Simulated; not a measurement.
Electronic density of states of amorphous germanium selenide (Ge$_{26}$Se$_{26}$), density 4.93 g/cm³, on a 2×2×2 Γ-centred mesh with a Gaussian width of 0.1 eV; energies count from the Fermi level, whose place inside the gap is arbitrary. Cell and mesh are small, so fine structure isn't converged. These are PBE-D3(BJ), scalar-relativistic without spin-orbit coupling, PAW (unnamed code default set, large-core Se) (plane waves to 420 eV) values and carry that method's errors. Sampling: a 2×2×2 Γ-centred mesh; Fermi-Dirac width 0.05 eV; no spin polarisation.

It comes from a first-principles melt-quench run, relaxed afterwards. It is a model cell: composition and starting density were chosen by hand, and all elements were melted together. The geometry includes D3(BJ) dispersion. Its density started from a set value of 5.07 and ended at 4.93 g/cm³. The simulated quench (nominally 40 K/ps over its main leg) is rapid and tends to freeze in more defects than a deposited or slowly cooled glass has. A cell of this size samples the disorder only roughly. The volume was free in the relaxation, at fixed shape. On a 2×2×2 Γ-centred mesh force components of up to 0.14 eV/Å stay, since the relaxation ran on one k-point at (1/4, 1/4, 1/4).

(E - EF (eV), states/(eV atom)): (-12.00, 0.00); (-11.90, 0.00); (-11.80, 0.00); (-11.70, 0.00); (-11.60, 0.00); (-11.50, 0.00); (-11.40, 0.00); (-11.30, 0.00); (-11.20, 0.00); (-11.10, 0.00); (-11.00, 0.00); (-10.90, 0.00); (-10.80, 0.00); (-10.70, 0.00); (-10.60, 0.00); (-10.50, 0.00); (-10.40, 0.00); (-10.30, 0.00); (-10.20, 0.00); (-10.10, 0.00); (-10.00, 0.00); (-9.90, 0.00); (-9.80, 0.00); (-9.70, 0.00); (-9.60, 0.00); (-9.50, 0.01); (-9.40, 0.08); (-9.30, 0.21); (-9.20, 0.16); (-9.10, 0.17); (-9.00, 0.30); (-8.90, 0.40); (-8.80, 0.39); (-8.70, 0.43); (-8.60, 0.52); (-8.50, 0.55); (-8.40, 0.58); (-8.30, 0.62); (-8.20, 0.61); (-8.10, 0.63); (-8.00, 0.62); (-7.90, 0.51); (-7.80, 0.36); (-7.70, 0.33); (-7.60, 0.33); (-7.50, 0.30); (-7.40, 0.30); (-7.30, 0.23); (-7.20, 0.16); (-7.10, 0.15); (-7.00, 0.19); (-6.90, 0.22); (-6.80, 0.19); (-6.70, 0.12); (-6.60, 0.09); (-6.50, 0.11); (-6.40, 0.07); (-6.30, 0.02); (-6.20, 0.03); (-6.10, 0.01); (-6.00, 0.00); (-5.90, 0.00); (-5.80, 0.00); (-5.70, 0.00); (-5.60, 0.00); (-5.50, 0.00); (-5.40, 0.01); (-5.30, 0.09); (-5.20, 0.27); (-5.10, 0.39); (-5.00, 0.43); (-4.90, 0.53); (-4.80, 0.52); (-4.70, 0.51); (-4.60, 0.55); (-4.50, 0.55); (-4.40, 0.54); (-4.30, 0.57); (-4.20, 0.57); (-4.10, 0.52); (-4.00, 0.58); (-3.90, 0.67); (-3.80, 0.65); (-3.70, 0.67); (-3.60, 0.73); (-3.50, 0.77); (-3.40, 0.68); (-3.30, 0.67); (-3.20, 0.70); (-3.10, 0.70); (-3.00, 0.71); (-2.90, 0.68); (-2.80, 0.73); (-2.70, 0.76); (-2.60, 0.75); (-2.50, 0.78); (-2.40, 0.81); (-2.30, 0.82); (-2.20, 0.76); (-2.10, 0.72); (-2.00, 0.73); (-1.90, 0.79); (-1.80, 0.73); (-1.70, 0.65); (-1.60, 0.64); (-1.50, 0.67); (-1.40, 0.70); (-1.30, 0.69); (-1.20, 0.60); (-1.10, 0.52); (-1.00, 0.50); (-0.90, 0.49); (-0.80, 0.47); (-0.70, 0.39); (-0.60, 0.34); (-0.50, 0.35); (-0.40, 0.21); (-0.30, 0.09); (-0.20, 0.03); (-0.10, 0.00); (0.00, 0.00); (0.10, 0.00); (0.20, 0.03); (0.30, 0.12); (0.40, 0.18); (0.50, 0.14); (0.60, 0.16); (0.70, 0.27); (0.80, 0.34); (0.90, 0.44); (1.00, 0.50); (1.10, 0.52); (1.20, 0.55); (1.30, 0.57); (1.40, 0.53); (1.50, 0.53); (1.60, 0.61); (1.70, 0.67); (1.80, 0.69); (1.90, 0.67); (2.00, 0.66); (2.10, 0.65); (2.20, 0.66); (2.30, 0.68); (2.40, 0.67); (2.50, 0.68); (2.60, 0.71); (2.70, 0.74); (2.80, 0.72)

The gap on this mesh is 0.58 eV; the broadening fills part of it in the curve.
